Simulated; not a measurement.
Rutile NiF2 was calculated with LDA (plane waves, hard PAW).

Numerical settings: plane-wave cutoff 1050 eV, 8×8×12 k mesh (along the axes of the cell as run), Fermi–Dirac smearing 0.05 eV, ferromagnetic start, spin-polarised with parallel moments.

Computed at the level's own relaxed cell.

### Question
Predict the equilibrium volume per atom, lattice parameter a, lattice parameter c and band gap.

### Answer

equilibrium volume per atom: 10.39 Å³/atom
lattice parameter a: 4.535 Å
lattice parameter c: 3.032 Å
band gap: 0.09 eV (under three smearing widths, so not firm)

Note: the magnetic order was assumed, not searched for or taken from measurement; the volume lies 6 % below that of the published cell.
